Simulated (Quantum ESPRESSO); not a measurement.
**Several settings converged on FeRh (P4mm, 2 atoms in the cell)**

```xyz
2
Lattice="3.0071 0.0000 0.0000 0.0000 3.0071 0.0000 0.0000 0.0000 3.0071" Properties=species:S:1:pos:R:3 pbc="T T T"
Fe     0.0000     0.0000     0.0500
Rh     1.5035     1.5035     1.5035
```
Moments meant for the start (each program seeds them in its own way; μB, in the order of the atoms Fe Rh): 4.0 1.0.

Base method: LDA (PZ), GBRV 1.5 ultrasoft (LDA) pseudopotentials (plane waves; Quantum ESPRESSO).

Base settings: ecutwfc = 50 Ry; ecutrho = 400 Ry; occupations = smearing; smearing = gauss; degauss = 0.0073499 Ry; nspin = 2; potentials = {Fe: fe_lda_v1.5.uspp.F.UPF, Rh: rh_lda_v1.4.uspp.F.UPF}; K_POINTS = automatic 4 4 4 0 0 0; conv_thr = 1e-10 Ry; mixing_beta = 0.3.

The count of work is k-points × plane waves × bands × iterations; it is no time. Core times come from one kind of shared machine, to one figure; runs under 30 s give none.

**The plane-wave cutoff**

Moved along: ecutrho.

The second cell is the first with its lattice scaled by 0.98.

The mesh stays at the base's, so the ladder's end is converged at best in this setting alone.

Only quantities that move along the ladder and can be compared are tabulated.

| ecutwfc | free energy less the last step's (meV/atom) | energy of the compressed cell less the first (meV/atom) | pressure (GPa) | largest difference of a force vector from the last step's (eV/Å) | net moment (μB/atom) | count of work / last |
|---|---|---|---|---|---|---|
| 22 Ry | 10078.00 | -501.58 | -557.87 | 0.294 | 2.150 | 0.11 |
| 35 Ry | 87.54 | -27.75 | -22.44 | 0.001 | 2.170 | 0.20 |
| 42 Ry | 11.17 | -31.85 | -12.97 | 0.001 | 2.170 | 0.27 |
| 75 Ry | 2.63 | -32.11 | -12.60 | 0.000 | 2.170 | 0.65 |
| 100 Ry | 0.00 | -32.14 | -12.75 | 0.000 | 2.170 | 1.0 |

Coarsest ecutwfc that holds the pressure within 0.5 GPa of the last step, with all finer ones: 42 Ry, at 0.27 of the last step's count of work; the step before is off by 9.7 GPa.

Coarsest ecutwfc that holds the free energy within 5 meV/atom: not settled: the last two steps still differ by 2.6 meV/atom, over half the tolerance, so the ladder does not show it.

Coarsest ecutwfc that holds the net moment within 0.01 μB/atom of the last step, with all finer ones: 35 Ry, at 0.20 of the last step's count of work; the step before is off by 0.020 μB/atom.

At the lowest cutoff the pressure lies 545 GPa under the last step's, the usual sign of Pulay stress in an incomplete plane-wave basis.

**The density cutoff**

The second cell is the first with its lattice scaled by 0.98.

The mesh stays at the base's, so the ladder's end is converged at best in this setting alone.

Only quantities that move along the ladder and can be compared are tabulated.

```tsv
ecutrho	free energy less the last step's (meV/atom)	energy of the compressed cell less the first (meV/atom)	pressure (GPa)	largest difference of a force vector from the last step's (eV/Å)	core time / last (rough)
100 Ry	10.06	-36.01	-14.18	0.011	–
150 Ry	-0.02	-32.06	-12.67	0.000	–
200 Ry	-0.01	-32.06	-12.69	0.000	–
250 Ry	-0.02	-32.02	-12.69	0.000	–
300 Ry	-0.06	-32.10	-12.68	0.000	0.6
400 Ry	0.01	-32.04	-12.68	0.000	0.6
500 Ry	0.02	-32.06	-12.69	0.000	0.9
600 Ry	-0.02	-32.04	-12.69	0.000	1
800 Ry	0.00	-32.05	-12.69	0.000	1
```

Coarsest ecutrho that holds the pressure within 1 GPa of the last step, with all finer ones: 150 Ry; the step before is off by 1.5 GPa.

Coarsest ecutrho that holds the forces within 0.005 eV/Å of the last step, with all finer ones: 150 Ry; the step before is off by 0.011 eV/Å.

Coarsest ecutrho that holds the energy of the compressed cell less the first within 0.5 meV/atom of the last step, with all finer ones: 150 Ry; the step before is off by 4.0 meV/atom.

On the base run: the starting cell comes from a database of computed structures (which also holds hypothetical and non-ambient phases and stackings), without a prior relaxation at this level. Its lattice was rescaled by up to half a per cent. One atom was moved a little off its site on purpose. The magnetic order is the one reached from the typed start; others were not searched systematically. In the base run, with a pressure of about -13 GPa the cell is away from its equilibrium volume at this level. Without a gap this mesh is coarse (it stands for a supercell whose shortest vector is 12 Å).
